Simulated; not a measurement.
Starting geometry of a relaxation of a model of amorphous gallium oxide (Ga24O35), as a machine-learned potential (CHGNet) left it. It is a model cell: composition and starting density were chosen by hand, and all elements were melted together. Formal charges leave 2 electrons over.

```
CELL_PARAMETERS angstrom
      9.29364     0.00000     0.00000
      0.00000     9.29364     0.00000
      0.00000     0.00000     9.29364
ATOMIC_POSITIONS crystal
  Ga 0.35896 0.61018 0.27935
  Ga 0.07096 0.47075 0.44695
  Ga 0.68554 0.58720 0.75152
  Ga 0.16663 0.41014 0.09601
  Ga 0.02582 0.10780 0.18580
  Ga 0.83734 0.28733 0.77589
  Ga 0.60619 0.04186 0.28605
  Ga 0.88436 0.78868 0.93779
  Ga 0.35971 0.52444 0.61073
  Ga 0.32968 0.88089 0.73400
  Ga 0.81751 0.31490 0.27397
  Ga 0.56633 0.79862 0.48780
  Ga 0.60564 0.28110 0.57059
  Ga 0.84752 0.70323 0.28466
  Ga 0.38655 0.63596 0.93731
  Ga 0.65879 0.50515 0.04670
  Ga 0.00526 0.79733 0.60440
  Ga 0.99064 0.13388 0.53065
  Ga 0.25478 0.93127 0.39060
  Ga 0.70381 0.11075 0.00799
  Ga 0.33122 0.08580 0.99132
  Ga 0.71509 0.94957 0.69686
  Ga 0.16688 0.79911 0.07554
  Ga 0.22895 0.26736 0.74684
  O  0.74261 0.42118 0.65358
  O  0.52287 0.08301 0.09429
  O  0.19917 0.59321 0.01917
  O  0.97462 0.65520 0.44545
  O  0.19624 0.87228 0.57266
  O  0.15925 0.01264 0.07815
  O  0.70437 0.15333 0.69024
  O  0.33677 0.84386 0.95274
  O  0.53917 0.51402 0.87276
  O  0.10667 0.07288 0.37045
  O  0.81081 0.10486 0.18895
  O  0.30406 0.08044 0.79002
  O  0.21628 0.46298 0.29659
  O  0.69821 0.83685 0.33196
  O  0.89122 0.96457 0.57313
  O  0.51751 0.91074 0.65430
  O  0.95758 0.78482 0.12769
  O  0.02145 0.21420 0.71647
  O  0.24238 0.77530 0.26371
  O  0.94199 0.31265 0.43665
  O  0.42432 0.33364 0.63410
  O  0.78430 0.61739 0.92742
  O  0.45299 0.95351 0.38127
  O  0.72310 0.73978 0.63061
  O  0.45463 0.62339 0.45705
  O  0.17417 0.44114 0.61798
  O  0.48482 0.59697 0.12569
  O  0.00536 0.30302 0.14816
  O  0.64397 0.22992 0.37620
  O  0.02098 0.78101 0.79918
  O  0.34648 0.67162 0.73977
  O  0.77256 0.51034 0.22222
  O  0.75884 0.94804 0.89931
  O  0.74897 0.30041 0.95823
  O  0.26110 0.29144 0.95811
```

Computed with PBE, scalar-relativistic without spin-orbit coupling (plane waves to 420 eV, PAW). Sampling: the zone centre alone; Fermi-Dirac width 0.02 eV; no spin polarisation. The cell may change its shape at fixed volume.

Cut-offs for bonds: Ga-Ga 2.68 Å, Ga-O 2.30 Å, O-O 1.58 Å. Two cations that share two anions don't count as bonded, nor two that share one unless they lie closer than Ga-Ga 2.61 Å.

### Question
What does the relaxation do?

### Answer
The energy falls by 30 meV/atom in 27 steps, and the largest force component goes from 0.40 to 0.023 eV/Å. The run converged. Stress components of up to 1.8 GPa stay. Mean coordination at one set of cut-offs (metal atoms count anions alone where O, N, F or Cl are present): Ga 4.42 to 4.42, O 3.03 to 3.03.

### Question
How do the atoms move (Å, apart from the cell's own change and a common shift)?

### Answer

| atom | dx | dy | dz |
|---|---|---|---|
| O48 | 1.45 | -0.03 | 0.79 |
| O40 | 0.88 | -0.99 | 0.04 |
| O54 | 0.64 | 0.57 | 0.87 |
| O50 | -0.45 | 0.90 | -0.69 |
| Ga10 | -0.87 | -0.20 | 0.24 |
| Ga2 | -0.09 | -0.10 | -0.67 |
| Ga17 | -0.04 | -0.48 | -0.47 |
| O28 | -0.27 | -0.08 | -0.57 |
| O52 | 0.21 | 0.39 | 0.30 |
| O47 | -0.14 | 0.12 | 0.44 |
| Ga11 | -0.39 | 0.06 | 0.27 |
| Ga9 | -0.42 | 0.13 | -0.15 |
| O45 | -0.45 | 0.03 | 0.01 |
| O37 | 0.32 | -0.19 | -0.14 |
| Ga14 | -0.20 | 0.00 | -0.34 |
| Ga22 | 0.38 | -0.07 | -0.02 |
| O32 | 0.17 | -0.02 | 0.29 |
| O30 | 0.14 | 0.14 | 0.28 |
| Ga5 | 0.06 | 0.27 | 0.19 |
| O36 | 0.15 | -0.30 | 0.00 |
| Ga13 | -0.26 | 0.05 | 0.19 |
| Ga24 | 0.07 | -0.26 | 0.19 |
| O53 | -0.27 | 0.01 | 0.18 |
| Ga21 | 0.17 | -0.25 | 0.07 |
| Ga3 | 0.12 | 0.27 | -0.05 |
| O56 | -0.26 | -0.05 | -0.09 |
| Ga7 | -0.26 | -0.01 | 0.10 |
| O39 | 0.00 | -0.04 | -0.28 |
| O35 | 0.12 | 0.24 | 0.04 |
| O29 | -0.25 | -0.12 | 0.00 |
| O38 | -0.25 | 0.01 | -0.10 |
| Ga4 | 0.26 | -0.01 | -0.04 |
| O59 | 0.20 | -0.16 | 0.01 |
| O51 | -0.03 | -0.20 | -0.12 |
| Ga8 | 0.17 | -0.05 | -0.15 |
| O33 | 0.11 | 0.13 | -0.14 |
| Ga12 | -0.18 | -0.06 | -0.11 |
| O34 | 0.10 | 0.17 | 0.09 |
| Ga20 | 0.15 | -0.01 | 0.16 |
| O57 | 0.18 | 0.09 | -0.06 |
| Ga6 | -0.17 | 0.04 | -0.11 |
| O44 | -0.19 | 0.00 | -0.04 |
| O25 | -0.16 | 0.07 | -0.10 |
| Ga16 | 0.02 | -0.07 | -0.18 |
| O31 | -0.18 | -0.05 | 0.02 |
| O41 | -0.13 | 0.06 | -0.10 |
| O26 | 0.10 | 0.01 | 0.14 |
| O42 | 0.02 | 0.14 | -0.06 |
| O55 | -0.14 | 0.00 | 0.05 |
| Ga19 | -0.10 | -0.03 | 0.09 |
| O49 | -0.11 | -0.06 | -0.06 |
| Ga1 | 0.09 | -0.05 | -0.07 |
| Ga23 | -0.08 | 0.08 | 0.01 |
| O46 | 0.08 | -0.04 | -0.02 |
| O27 | 0.05 | 0.00 | -0.05 |
| Ga18 | -0.05 | 0.04 | 0.01 |
| O58 | -0.02 | 0.00 | -0.05 |
| Ga15 | 0.05 | 0.00 | -0.02 |
| O43 | -0.01 | 0.00 | 0.00 |
